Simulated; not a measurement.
Consider a (110) superlattice of 2 layers of Ge and 2 of AlAs (both in the zinc blende type), in-plane lattice that of GaAs; the cell holds Ge4Al2As2; the substrate's cell, relaxed on its own mesh, departs from cubic by 0.1 %.

All values below come from PBE (plane waves to 420 eV, PAW). Scalar-relativistic, without spin–orbit coupling; PBE gaps are too small against experiment. Its k-point mesh 8×6×4, Fermi–Dirac width 0.01 eV.

Problem. Predict its period and gap.

Solution. 
| Quantity | Value |
|---|---|
| period | 8.17 Å |
| in-plane lattice vector | 4.064 Å |
| strain of bulk Ge held on this lattice, in plane and along the normal | -0.24 and -0.34 %, then +0.22 % |
| strain of bulk AlAs held on this lattice, in plane and along the normal | +0.33 and +0.23 %, then -0.15 % |
| PBE gap of the superlattice over the mesh and listed points off it | 0.49 eV |
